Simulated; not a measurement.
**Effect of uniaxial strain ε_zz = +1.00 % on GaSb**

Take GaSb in the zinc blende structure (space group F-43m, No. 216; a = 6.049 Å) as the base. Axes: x, y, z lie along the cube axes.

One thing is altered: the cell is stretched by 1.00 % along z with no lateral relaxation, atoms relaxed at fixed cell.

Calculations: DFT with LDA, PAW potentials and a 420 eV plane-wave cutoff, no spin-orbit coupling. k-mesh 13×13×13 (Γ-centred); smearing 0.05 eV (Fermi–Dirac).

The space group changes from F-43m (No. 216) to I-4m2 (No. 119) and the energy grows by 0.7 meV/atom. The pressure (mean of the normal stresses, compression positive) goes from zero to -0.5 GPa and the band gap goes from 0.07 eV to zero (uncertain: the Fermi level lies in a band in both cells). The stress (xx, yy, zz, yz, xz, xy; compression positive) is (-0.4, -0.4, -0.9, 0.0, 0.0, 0.0) GPa (rough).

Final structure:

```
GaSb
1.0
    0.00000     3.02440     3.05464
    3.02440     0.00000     3.05464
    3.02440     3.02440     0.00000
Ga Sb
1 1
Direct
  0.00000   0.00000   0.00000
  0.25000   0.25000   0.25000
```

With Sb present, leaving out spin-orbit coupling can change the band edges. Stability against distortions was not tested. The final runs are not spin-polarised. LDA makes the gap of GaSb far too small: the real crystal is a semiconductor with a clear gap, so the closing of the gap here belongs to LDA.
